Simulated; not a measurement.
## Amorphous alumina (Al$_{32}$O$_{48}$)

The cell was made by melting and quenching with the CHGNet potential and then relaxed with DFT. O atoms were pushed apart under 1.9 Å during the dynamics, to hinder bonds among them. The hot cell started wider than the set density and was brought back towards it in steps. It is the lowest in DFT energy of 2 quenches. It is a model cell: composition and starting density were chosen by hand, and all elements were melted together. No dispersion term was used. It was annealed in between by ab initio MD, 121 steps of 2.0 fs from 1650 K.

Methods: PBE, scalar-relativistic without spin-orbit coupling; r2SCAN, scalar-relativistic without spin-orbit coupling. Geometry, pressure, stress and energy are those of the PBE run. Its sampling: a 2×2×2 Γ-centred mesh; Fermi-Dirac width 0.02 eV; no spin polarisation. Other functionals are single points at the zone centre (r2SCAN at 500 eV), free to take moments where seeds were set. At PBE the levels at the filled edge of the gap are localised (band-tail or defect states), and the nearest spread-out levels lie 4.1 eV apart at the zone centre.

Number of atoms in the cell: 80
Density (volume relaxed, without dispersion): 2.97 g/cm³
Volume per atom: 11.40 Å^3
Pressure on a 2×2×2 Γ-centred mesh: 0.04 GPa
Largest force and stress component on that mesh (the relaxation ran on the zone centre alone): 0.02 eV/Å and 0.1 GPa
Energy relative to corundum (lowest mix at this level among the phases computed, not always the ambient ones): 0.142 eV/atom
Level gap on a 2×2×2 Γ-centred mesh (PBE): 3.53 eV
Level gap at the zone centre (PBE): 3.53 eV
Level gap at the zone centre (r2SCAN): 4.16 eV

Bonds are counted up to Al-Al 2.66 Å, Al-O 2.38 Å, O-O 1.58 Å. Two cations that share two anions don't count as bonded, nor two that share one unless they lie closer than Al-Al 2.59 Å.

```yaml
Mean coordination of Al by anions: 4.53 (18 with 4, 11 with 5, 3 with 6)
Mean coordination of O: 3.02 (3 with 2, 41 with 3, 4 with 4)
Mean Al-O bond: 1.848 Å (spread 0.103 Å, 145 counted)
Bond angle at Al: mean 107.5°, spread 23.4°
```

Its density started from a set value of 2.90 g/cm³. The simulated quench (nominally 280 K/ps over its main leg) is rapid and tends to freeze in more defects than a deposited or slowly cooled glass has. A cell of this size samples the disorder only roughly. Volume and shape were free in the relaxation.
